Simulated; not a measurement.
**A computed series for BaF2: carrier doping**

The parent structure is BaF₂ (space group P6_3/mmc, No. 194; a = 4.3577 Å, c = 5.9960 Å; the Ni₂In-type structure, a high-pressure form, here relaxed at zero pressure; the ambient phase is cubic fluorite).

Carriers are added at fixed cell with a uniform background; the Fermi–Dirac width is that of 300 K.

Computed with PBEsol (PAW, without spin-orbit coupling). All cells were run without spin polarisation; holes in flat F 2p bands may favour a magnetic state, which was not tried.

Notes on the quantities. Fermi level from band edge: Fermi level relative to the doped band's edge (positive inside the band; to 0.05 eV).

| case | gap between the host's bands | Fermi level from band edge |
|---|---|---|
| undoped | 5.98 eV | – |
| electrons 3.0×10^21 cm⁻³ | 6.02 eV | +0.60 eV |
| electrons 5.0×10^21 cm⁻³ | 6.04 eV | +0.80 eV |
| electrons 7.0×10^21 cm⁻³ | 6.08 eV | +0.95 eV |
| holes 3.0×10^21 cm⁻³ | 6.56 eV | +0.10 eV |
| holes 5.0×10^21 cm⁻³ | 6.80 eV | +0.10 eV |
| holes 7.0×10^21 cm⁻³ | 7.00 eV | +0.15 eV |

Carriers are added with a uniform compensating background; total energy and stress of such cells depend on the potential's zero and are not compared; many-body gap narrowing is missing at this level. Whether these cells are dynamically stable was not tested.
